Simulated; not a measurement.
Lattice thermal conductivity (direction average) of KCl (rock salt, Fm-3m) from the phonon Boltzmann equation with three-phonon and isotope scattering, r2SCAN functional, plane-wave PAW; third-order constants from a 54-atom supercell out to 6.7 Å, harmonic mesh 6×6×6, k mesh 6×6×6, scattering mesh 15×15×15. Unless called populations, κ holds the coherence term between modes besides the Boltzmann populations.

```csv
T (K),κ (W/m/K)
200,?
250,13.3
300,11.2
400,8.65
500,7.04
600,5.95
800,4.56
```

Fit a power law y = A x^b to κ (y) against T (x) over the rows shown, predict the withheld row, and say how far to trust it.

With u = ln x and v = ln y, the means are 6.085 and 2.069, Σ(u−ū)(v−v̄) = -0.8680 and Σ(u−ū)² = 0.9453, so the slope is -0.918 and the intercept 7.657. The largest residual of the fit is 0.039. At x = 200 it predicts 16.3; the computed value is 16.2, so the extrapolation misses by +0.1 (+0.7 %). The form of the fit is imposed, not derived, and one withheld row is a single test of it.

Computed at 300 K against measurement: lattice thermal conductivity 11.2 computed, 7.10 measured W/(m K) (+58 %; Cormac Toher, Corey Oses, Jose J. Plata et al., Physical Review Materials (2017), arXiv:1611.05714).  

Four-phonon, boundary and defect scattering are left out; adding them would lower the computed value. The same cell and force constants serve every temperature, so thermal expansion is left out too, which affects both the slope and the comparison with measurement.

Whether this phase is the stable one at each condition was not tested.

The PAW data sets were generated under PBE and serve the other functionals too.
